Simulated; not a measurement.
Band offset of CaS/LiBr (001) on BaO by the potential line-up, from a (001) superlattice of 6 layers of CaS and 6 of LiBr (both in the rock salt type), in-plane lattice that of BaO; the cell holds Ca6S6Li6Br6. Offsets are the edge of LiBr less that of CaS.

Methods: PBE (plane waves to 420 eV, PAW); HSE06 (plane waves to 420 eV, PAW). Geometries and values that name no level are of the first. Scalar-relativistic, without spin–orbit coupling; PBE gaps are too small against experiment. Its k-point mesh 6×6×1, Fermi–Dirac width 0.01 eV. HSE06 ran on meshes of its own (4×4×1, 5×5×4); its edges and gaps are taken over the mesh and over extra points off it, mostly where PBE has its edges.

```
quantity (eV)                                          CaS    LiBr
---------------------------------------------------  -----  ------
valence edge over the bulk's mean potential (HSE06)  2.317  -0.203
conduction edge over the same (HSE06)                5.643   5.849
```

In the superlattice the mean electrostatic potential energy in LiBr lies +1.525 eV against that in CaS (PBE).

Q: Work out the offsets and the type of alignment.

A: Valence: -0.203 − (2.317) + (+1.525) = -0.995 eV. Conduction: 5.849 − (5.643) + (+1.525) = +1.731 eV. The junction is type I (straddling).
